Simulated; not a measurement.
ZnCu2SnS4, response to strain

Take ZnCu2SnS4 (space group I-4, No. 82; a = 5.468 Å, c = 10.935 Å) as the base. Axes: x, y, z lie along a, b, c of the conventional cell.

Strains are applied to the cell and any free atomic positions relax.

Level of theory: plane-wave PAW DFT at the PBE level (unnamed code 420 eV), without spin-orbit coupling.

Notes on the quantities. energy relative to the base: free energy F; pressure: mean of the normal stresses, compression positive.

```tsv
case	volume per atom	energy relative to the base	pressure
base	20.44 Å³	0 meV/atom	0.0 GPa
uniaxial strain ε_xx = +0.75 %	20.59 Å³	+0.3 meV/atom	-0.5 GPa
uniaxial strain ε_xx = +1.50 %	20.74 Å³	+1.3 meV/atom	-1.0 GPa
uniaxial strain ε_xx = +2.25 %	20.90 Å³	+2.9 meV/atom	-1.4 GPa
uniaxial strain ε_xx = +3.00 %	21.05 Å³	+5.1 meV/atom	-1.9 GPa
```

Whether these cells are dynamically stable was not tested. The final runs are not spin-polarised.
